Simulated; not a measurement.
The reference is Si (space group Ia-3, No. 206; a = 6.601 Å).

Level of theory: PBEsol, PAW, 420 eV (no spin-orbit coupling), earlier PAW set.

Before the change:

| Item | Value |
|---|---|
| Volume per atom | 17.98 Å³ |

It is then changed as follows: cell and atoms relaxed at a pressure of 1.5 GPa.

### Question
What does the calculation give for the volume per atom after the change?

### Answer
The volume per atom decreases by 0.28 Å³, from 17.98 Å³ to 17.70 Å³.

Load acts through the strain it causes; cell and atoms are relaxed under it. No phonon test of stability was made. This is not the structure that Si has at room temperature and ambient pressure.
